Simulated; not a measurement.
**A computed series for WSe2: point defects**

Start from a 12-atom supercell of WSe$_{2}$ in the 2H-MoS2 type structure (space group P6_3/mmc, No. 194; a = 3.279 Å, c = 12.786 Å; layered, stacked along the Cartesian z axis) at its relaxed geometry.

One neutral defect a cell, atoms relaxed at fixed cell.

Calculations: PBE-D3(BJ) (PAW; 420 eV plane waves; without spin-orbit coupling).

| case | largest displacement of a host atom from its site in the perfect cell | pressure |
|---|---|---|
| perfect supercell | – | 0.0 GPa |
| Mo on a W site | [?] | 0.0 GPa |
| Mo on a Se site | [?] | -1.8 GPa |
| Os on a W site | 0.23 Å | 0.7 GPa |
| W vacancy, symmetric start | 0.20 Å | -1.2 GPa |
| Se on a W site (antisite) | 0.25 Å | 3.4 GPa |

Task: Complete the table.

Result: 
- Mo on a W site, largest displacement of a host atom from its site in the perfect cell: 0.01 Å
- Mo on a Se site, largest displacement of a host atom from its site in the perfect cell: 0.26 Å

Other magnetic orders, which the real material may have, were not ruled out. The cell is small, so the values are those of an ordered compound at a high defect concentration; dilute-limit values will differ. The mesh was chosen for an insulator and is coarse for the gapless case. Defects with a symmetric start kept the site's symmetry and may sit on a saddle; the others started slightly shaken. Starting moments died away, wholly or in part, for Mo on a W site, Mo on a Se site, Os on a W site and W vacancy and more; another magnetic solution may exist. The D3 term's C6 switches between coordination references near this geometry, which can add small steps to energies.
